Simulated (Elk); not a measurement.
Worked example: self-consistent single point of ZrC (I4mm, 2 atoms in the cell) in Elk.

Method of the run: PBE, all-electron FP-LAPW, Elk's shipped species files, APW+lo basis with extra local orbitals (Elk 10.2.4).

```
CELL_PARAMETERS angstrom
      0.00000     2.35705     2.35705
      2.35705     0.00000     2.35705
      2.35705     2.35705     0.00000
ATOMIC_POSITIONS crystal
  Zr 0.01061 0.01061 0.98939
  C  0.50000 0.50000 0.50000
```

Reference input (self-consistent single point, DFT, PBE, all-electron FP-LAPW, Elk's shipped species files, APW+lo basis with extra local orbitals): xctype = 20; rgkmax = 8; stype = 3; swidth = 0.00367493 Ha; ngridk = 6 6 6; gmaxvr = 16 1/bohr; nxlo = 2; lorbcnd = true; lmaxi = 3. This run's input differs from it in these lines:

```diff
@@ -25,3 +25,3 @@
 swidth
-  0.00367493
+  0.0110248
 
@@ -45,3 +45,3 @@
 ngridk
-  6 6 6
+  9 9 9
```

Output, abridged:

```
│ Self-consistent loop started │
│ Loop number : 1 │
 total energy                :     -3637.02236817
│ Loop number : 2 │
 total energy                :     -3637.18299328
RMS change in Kohn-Sham potential (target) :    2.116205894     (  0.1000000000E-05)
Absolute change in total energy (target)   :   0.1606251110     (  0.1000000000E-03)
│ Loop number : 3 │
 total energy                :     -3637.04916855
RMS change in Kohn-Sham potential (target) :    2.083473753     (  0.1000000000E-05)
Absolute change in total energy (target)   :   0.9366845065E-01 (  0.1000000000E-03)
│ Loop number : 4 │
   [... lines left out ...]
Absolute change in total energy (target)   :   0.3748145382E-03 (  0.1000000000E-03)
│ Loop number : 16 │
 total energy                :     -3637.47087993
RMS change in Kohn-Sham potential (target) :   0.2238184797E-06 (  0.1000000000E-05)
Absolute change in total energy (target)   :   0.1215889120E-03 (  0.1000000000E-03)
│ Loop number : 17 │
 total energy                :     -3637.47088430
RMS change in Kohn-Sham potential (target) :   0.2525150189E-06 (  0.1000000000E-05)
Absolute change in total energy (target)   :   0.2602945733E-04 (  0.1000000000E-03)
Convergence targets achieved

│ Loop number : 18 │

Energies :
 Fermi                       :     0.398763962273
 total energy                :     -3637.47088350

Density of states at Fermi energy :    10.89498277
 (states/Hartree/unit cell)

Estimated indirect band gap :   0.1376670156E-02
 from k-point     36 to k-point     46
Estimated direct band gap   :   0.2365255245E-02
 at k-point    127

Charges :
 core                        :    30.00000000
 valence                     :    16.00000000
 interstitial                :    2.918370604
 muffin-tins (core leakage)
  species :    1 (Zr)
   atom    1                 :    37.96044911     (  0.4237706793E-05)
  species :    2 (C)
   atom    1                 :    5.121180285     (  0.5044854140E-05)
 total in muffin-tins        :    43.08162940
 total calculated charge     :    46.00143493
 total charge                :    46.00000000
 error                       :   0.1434934584E-02

│ Self-consistent loop stopped │
```

The run converged in 18 iterations. The count includes the last loop, which Elk runs after its targets are met. Against the reference run the free energy falls by 27.9 meV/atom.

The starting cell has typed, rounded lattice constants, without a prior relaxation at this level. Its lattice was rescaled by up to half a per cent. One atom was moved a little off its site on purpose. Values depend on the basis (sphere radii, cutoffs, local orbitals), which need not be converged. The log's line on a gap gives a spacing of levels on this mesh, which the program prints for metals too.
